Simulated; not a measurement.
Starting structure for H on the 1x1 (100) surface of rock-salt TiN (cut with top plane N + Ti), one in a 2x2 cell, started at the site 'bridge N-Ti (span 2.1 Å)'.

Host crystal: rock-salt TiN, a metal or without a clear band gap (PBE).

```yaml
crystal:
  lattice:
    - [6.00603, 0.00000, 0.00000]
    - [0.00000, 6.00603, 0.00000]
    - [0.00000, 0.00000, 25.50000]
  atoms:
    - { symbol: N, position: [0.00000, 0.00000, 0.37332] }
    - { symbol: N, position: [0.00000, 0.50000, 0.37332] }
    - { symbol: N, position: [0.50000, 0.00000, 0.37332] }
    - { symbol: N, position: [0.50000, 0.50000, 0.37332] }
    - { symbol: Ti, position: [0.25000, 0.25000, 0.37990] }
    - { symbol: Ti, position: [0.25000, 0.75000, 0.37990] }
    - { symbol: Ti, position: [0.75000, 0.25000, 0.37990] }
    - { symbol: Ti, position: [0.75000, 0.75000, 0.37990] }
    - { symbol: N, position: [0.25000, 0.25000, 0.45741] }
    - { symbol: N, position: [0.25000, 0.75000, 0.45741] }
    - { symbol: N, position: [0.75000, 0.25000, 0.45741] }
    - { symbol: N, position: [0.75000, 0.75000, 0.45741] }
    - { symbol: Ti, position: [0.00000, 0.00000, 0.45964] }
    - { symbol: Ti, position: [0.00000, 0.50000, 0.45964] }
    - { symbol: Ti, position: [0.50000, 0.00000, 0.45964] }
    - { symbol: Ti, position: [0.50000, 0.50000, 0.45964] }
    - { symbol: N, position: [0.00000, 0.00000, 0.54259] }
    - { symbol: N, position: [0.00000, 0.50000, 0.54259] }
    - { symbol: N, position: [0.50000, 0.00000, 0.54259] }
    - { symbol: N, position: [0.50000, 0.50000, 0.54259] }
    - { symbol: Ti, position: [0.25000, 0.25000, 0.54036] }
    - { symbol: Ti, position: [0.25000, 0.75000, 0.54036] }
    - { symbol: Ti, position: [0.75000, 0.25000, 0.54036] }
    - { symbol: Ti, position: [0.75000, 0.75000, 0.54036] }
    - { symbol: N, position: [0.25000, 0.25000, 0.62668] }
    - { symbol: N, position: [0.25000, 0.75000, 0.62668] }
    - { symbol: N, position: [0.75000, 0.25000, 0.62668] }
    - { symbol: N, position: [0.75000, 0.75000, 0.62668] }
    - { symbol: Ti, position: [0.00000, 0.00000, 0.62010] }
    - { symbol: Ti, position: [0.00000, 0.50000, 0.62010] }
    - { symbol: Ti, position: [0.50000, 0.00000, 0.62010] }
    - { symbol: Ti, position: [0.50000, 0.50000, 0.62010] }
    - { symbol: H, position: [0.12500, 0.12500, 0.68472] }
```

Method: PBE (plane waves to 420 eV, PAW).

Model: 33-atom slab, 6.5 Å thick at the start under the adsorbate (thin: gaps and levels are the slab's own), 5x5x1 mesh, Fermi-Dirac 0.1 eV, dipole correction, 16 atoms held, the rest relaxed; held to the start's symmetry, so lower structures may exist; no spin, no spin-orbit, no U, no dispersion correction. Held atoms (counted from 1): 1, 2, 3, 4, 5, 6, 7, 8, 9, 10, 11, 12, 13, 14, 15, 16.

Question: Which atoms move most when this structure relaxes, how far, and what energy is gained?

Answer: the energy falls by 0.97 eV. At the end it is bonded to Ti. In PBE it is, or lies within 0.03 eV of, the lowest of the starts that converged. Moves over a fifth of the largest (Å, atoms counted from 1):

```csv
atom,Δx,Δy,Δz
H33,-0.74,-0.74,0.33
Ti29,0.00,0.00,0.23
```

Path of the relaxation:

```json
[
 {"step": "1", "E − E_final (eV)": "0.972", "largest force component (eV/Å)": "2.547"},
 {"step": "2", "E − E_final (eV)": "0.487", "largest force component (eV/Å)": "1.221"},
 {"step": "3", "E − E_final (eV)": "0.215", "largest force component (eV/Å)": "0.416"},
 {"step": "4", "E − E_final (eV)": "0.105", "largest force component (eV/Å)": "0.290"},
 {"step": "5", "E − E_final (eV)": "0.040", "largest force component (eV/Å)": "0.192"},
 {"step": "6", "E − E_final (eV)": "0.007", "largest force component (eV/Å)": "0.082"},
 {"step": "7", "E − E_final (eV)": "0.000", "largest force component (eV/Å)": "0.007"},
 {"step": "8", "E − E_final (eV)": "0.000", "largest force component (eV/Å)": "0.007"}
]
```
